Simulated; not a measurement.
# Al2O3 with two functionals, uniaxial stress, 2 GPa compression along z

Base system: Al₂O₃ in the corundum structure (space group R-3c, No. 167; a = 4.808 Å, c = 13.122 Å (hexagonal axes)). Axes: x lies along a and z along c of the hexagonal cell.

(Cell as relaxed with PBE.)

Levels (PAW, earlier PAW set): PBE (420 eV, without spin-orbit coupling); r2SCAN (500 eV, without spin-orbit coupling).

Each level relaxes its own structure.

```tsv
base	PBE	r2SCAN
volume per atom	8.76 Å³	8.49 Å³
lattice parameter a	4.808 Å	4.758 Å
band gap	5.86 eV	7.15 eV
```

Now apply this change: uniaxial stress, 2 GPa compression along z, with the cell and atoms free to relax against it.

```csv
quantity,PBE,r2SCAN
band gap,5.85 eV,7.14 eV
secant Young's modulus along z,420 GPa,460 GPa
electron mass,"0.39 mₑ along z, 0.36 mₑ across (at Γ)","0.42 mₑ along z, 0.38 mₑ across (at Γ)"
```

PBE's band gap lies 1.29 eV below r2SCAN's; PBE's secant Young's modulus along z is also the lower one. Neither level is exact; r2SCAN is the comparison here, not a measurement.

Load acts through the strain it causes; cell and atoms are relaxed under it. Effective masses come from finite differences of ±0.01 Å⁻¹. Beyond what the load breaks, stability against distortions was not tested.
